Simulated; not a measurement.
A 64-atom cell of F on the C site in 3C silicon carbide, charge +1, off equilibrium (a step of a relaxation). All values below come from PBE, PAW (plane waves to 420 eV). 2×2×2 shifted k-points, no spin polarisation. The relaxation began from the geometry relaxed at the charge before, with small random moves. Other starts of this defect can end lower.

```
64
Lattice="8.760 0.000 0.000 0.000 0.000 -8.760 0.000 8.760 0.000" Properties=species:S:1:pos:R:3 pbc="T T T"
Si    -0.027    -0.033     0.014
Si    -0.221     1.981    -2.366
Si     2.380     1.971     0.200
Si     2.219    -0.007    -2.163
F      0.957     3.418    -0.978
C      1.131     1.093    -3.316
C      3.318     1.071    -1.097
C      3.288     3.281    -3.321
Si    -0.128     4.540     0.129
Si    -0.015     6.609    -2.202
Si     2.192     6.571     0.041
Si     2.365     4.560    -2.404
C      1.097     7.661    -1.095
C      1.105     5.455    -3.296
C      3.315     5.513    -1.086
C      3.286     7.665    -3.278
Si    -0.009    -0.019    -4.390
Si     0.016     2.182    -6.525
Si     2.172     2.221    -4.391
Si     2.203    -0.020    -6.550
C      1.092     3.285    -5.471
C      1.054     1.075    -7.669
C      3.286     1.093    -5.473
C      3.270     3.319    -7.670
Si     0.009     4.346    -4.382
Si    -0.013     6.576    -6.556
Si     2.203     6.582    -4.394
Si     2.225     4.387    -6.566
C      1.100     7.668    -5.475
C      1.099     5.505    -7.638
C      3.288     5.478    -5.471
C      3.284     7.659    -7.665
Si     4.392    -0.017     0.018
Si     4.385     2.212    -2.159
Si     6.552     2.194     0.041
Si     6.560    -0.014    -2.196
C      5.472     3.283    -1.092
C      5.470     1.091    -3.283
C      7.649     1.055    -1.062
C      7.681     3.276    -3.274
Si     4.373     4.367     0.027
Si     4.402     6.582    -2.200
Si     6.566     6.572     0.014
Si     6.537     4.358    -2.178
C      5.482     7.659    -1.091
C      5.479     5.480    -3.283
C      7.645     5.494    -1.077
C      7.671     7.664    -3.281
Si     4.388    -0.001    -4.376
Si     4.402     2.175    -6.554
Si     6.560     2.172    -4.393
Si     6.570    -0.005    -6.563
C      5.476     3.288    -5.478
C      5.483     1.091    -7.659
C      7.672     1.093    -5.476
C      7.663     3.296    -7.629
Si     4.396     4.396    -4.388
Si     4.381     6.571    -6.565
Si     6.568     6.571    -4.378
Si     6.569     4.388    -6.561
C      5.473     7.662    -5.471
C      5.478     5.471    -7.666
C      7.666     5.470    -5.468
C      7.664     7.669    -7.665
```

**Question.** Which atoms (counted from 1) feel the largest forces, and how much energy is released by the end of this relaxation?

**Answer.** 
```
atom     Fx     Fy     Fz  size (eV/Å)
----  -----  -----  -----  -----------
Si12   0.86   0.25   1.17         1.47
C14   -1.10   0.87  -0.34         1.45
Si34  -0.14  -0.63  -0.99         1.19
Si10   0.41  -1.05   0.28         1.16
Si2    0.98  -0.60  -0.06         1.15
```
Relaxation lowers the energy by 0.44 eV.
